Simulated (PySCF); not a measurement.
# One base run on Cu (Im-3m, 1 atom in the cell) and variants with one or more settings moved

```yaml
crystal:
  lattice:
    - [-1.43492, 1.43492, 1.43492]
    - [1.43492, -1.43492, 1.43492]
    - [1.43492, 1.43492, -1.43492]
  atoms:
    - { symbol: Cu, position: [0.00000, 0.00000, 0.00000] }
```

Base run A: LDA, Gaussian basis gth-dzvp-molopt-sr, GTH pseudopotentials gth-pade, FFT density fitting with multigrid in PySCF 2.14.0, self-consistent single point.

Its settings: cell.basis = gth-dzvp-molopt-sr; cell.pseudo = gth-pade; cell.ke_cutoff = 150 Ha; make_kpts mesh = 4 4 4; mf.xc = lda,pw; smearing.sigma = 0.00367493 Ha; smearing.method = fermi; cell.precision = 1e-06; solver class = KRKS; density fitting = multigrid_numint; mf.conv_tol = 1e-08 Ha; mf.max_cycle = 100; mf.diis_start_cycle = 3; mf.damp = 0.5.

The starting cell was generated: these elements placed on a structure prototype, without a prior relaxation; it need not be a known phase or ordering of this composition. Its lattice was rescaled by a random factor within 2.5 % of one. Spin polarisation is off. Values carry the incompleteness of an atom-centred basis. Without a gap this mesh is coarse (it stands for a supercell whose shortest vector is 10 Å).

ΔF is the free energy per atom less that of run A. Absolute energies have different zeros for different potentials, functionals, Hubbard and dispersion terms and are not compared across them.

Run A gave: k-points 64.

Runs:
- B: cell.ke_cutoff: 150 Ha → 262 Ha
- C: mf.conv_tol: 1e-08 Ha → 3.7e-14 Ha
- D: density_fitting: multigrid_numint → FFTDF; cell.space_group_symmetry: default → true; cell.symmorphic: default → false; time_reversal_symmetry: default → true
- E: cell.precision: 1e-06 → 1e-07
- F: cell.exp_to_discard: default → 0.08
- G: cell.ke_cutoff: 150 Ha → default; cell.precision: 1e-06 → 0.0001

Question: What does run F change against A?

Answer: The free energy goes up by 1.9 meV/atom.

| run | ΔF (meV/atom) | k-points |
|---|---|---|
| A | 0.00 | 64 |
| B | -0.30 | 64 |
| C | 0.00 | 64 |
| D | 0.00 | 8 |
| E | 0.00 | 64 |
| F | 1.86 | 64 |
| G | -0.32 | 64 |
